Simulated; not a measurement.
## Response to strain in MoSe2

Base system: MoSe2 in the 2H-MoS2 type structure (space group P6_3/mmc, No. 194; a = 3.2770 Å, c = 12.7310 Å; layered, stacked along the Cartesian z axis). Axes: x lies along a and z along c of the hexagonal cell.

Strains are applied to the cell and any free atomic positions relax.

Levels (PAW, earlier PAW set): PBE-D3(BJ) (420 eV, without spin-orbit coupling); r2SCAN+rVV10 (500 eV, no spin-orbit coupling).

The base cell above is that of PBE-D3(BJ); each level relaxes its own structures.

| case | band gap, PBE-D3(BJ) | band gap, r2SCAN+rVV10 |
|---|---|---|
| uniaxial strain ε_zz = +1.13 % | 0.80 eV | 1.04 eV |
| strain tensor (xx, yy, zz, yz, xz, xy) = (−0.41, −0.85, −0.51, +0.58, +1.64, −0.64) % | 0.74 eV | 0.96 eV |
| strain tensor (xx, yy, zz, yz, xz, xy) = (+1.04, +0.63, +0.43, −1.22, +0.21, −0.57) % | 0.78 eV | 0.98 eV |

PBE-D3(BJ) lies below r2SCAN+rVV10 in every row, by roughly 0.2 eV. They put the cases in the same order.

Stability against distortions was not tested.
